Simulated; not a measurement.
```
CELL_PARAMETERS angstrom
      0.01251     5.78764     5.78764
      5.78764     0.01251     5.78764
      5.78764     5.78764     0.01251
ATOMIC_POSITIONS crystal
  Ga 0.99253 0.99512 0.99253
  Ga 0.98504 0.01469 0.51469
  Ga 0.00844 0.50844 0.00844
  Ga 0.99253 0.49253 0.49512
  Ga 0.51469 0.01469 0.98504
  Ga 0.49892 0.99892 0.49892
  Ga 0.49512 0.49253 0.99253
  Ga 0.51469 0.48504 0.51469
  Sb 0.12501 0.12435 0.12501
  P  0.12237 0.12523 0.62523
  P  0.12569 0.62569 0.12569
  Sb 0.12501 0.62501 0.62435
  P  0.62523 0.12523 0.12237
  P  0.62515 0.12515 0.62515
  Sb 0.62435 0.62501 0.12501
  P  0.62523 0.62237 0.62523
```

The mixing enthalpy is taken against the end members in the zinc blende type, relaxed in the same cell and mesh.

Computed with PBE (plane waves to 420 eV, PAW). No spin–orbit coupling; with elements this heavy it can move edges by tenths of an eV. Its k-point mesh 4×4×4, Fermi–Dirac width 0.01 eV.

**Question.** Give the composition and order of this alloy cell, and its volume, bond lengths, mixing enthalpy and gap.

**Answer.** A 16-atom cell of Ga(P,Sb) started in the zinc blende structure, site fractions P 0.625, Sb 0.375, short-range order -0.07 in the first shell of the mixed sites (0 is random, a negative value favours unlike neighbours), space group R3m at the end, an ordered arrangement that its symmetry holds.
| Property | Result |
|---|---|
| volume per atom | 24.15 Å³ |
| Ga–P bonds | 2.448 Å on average, from 2.353 to 2.533 (20) |
| Ga–Sb bonds | 2.603 Å on average, from 2.568 to 2.637 (12) |
| mixing enthalpy per site of the mixed sublattice | 161 meV |
| departure of the mean lattice parameter from Vegard's line | under 0.15 %, inside the noise of the relaxations |
| PBE gap over the mesh and listed points off it | closed or nearly so |
